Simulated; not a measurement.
## A computed series for AlAs: thickness series

Base system: AlAs in the zinc blende structure (space group F-43m, No. 216; a = 5.728 Å). Axes: x, y, z lie along the cube axes.

Free-standing slabs (2 atom(s) a layer) normal to [110] with 15 Å of vacuum; in-plane cell held at bulk.

Method: PBE, no spin-orbit coupling, earlier PAW set.

Computed cases, in order: 1 layer; 2 layers; 3 layers; 4 layers; 5 layers; 6 layers; 7 layers.

**Question.** Between which two neighbouring cases does the gap turn between direct and indirect?

**Answer.** Between 1 layer (0.11 eV, direct at U) and 2 layers (1.94 eV, indirect, Γ → Γ–X (90 % along)). The whole series: 1 layer: 0.11 eV, direct at U; 2 layers: 1.94 eV, indirect, Γ → Γ–X (90 % along); 3 layers: 0.35 eV, indirect, Γ → X; 4 layers: 1.21 eV, indirect, Γ → Γ–X (83 % along); 5 layers: 0.82 eV, indirect, Γ → X; 6 layers: 1.07 eV, indirect, Γ → X; 7 layers: 0.88 eV, indirect, Γ → X.

Stability against distortions was not tested. A zero or small gap of AlAs can be the functional's error rather than a property of the material. k-point labels follow each cell's own Brillouin zone.
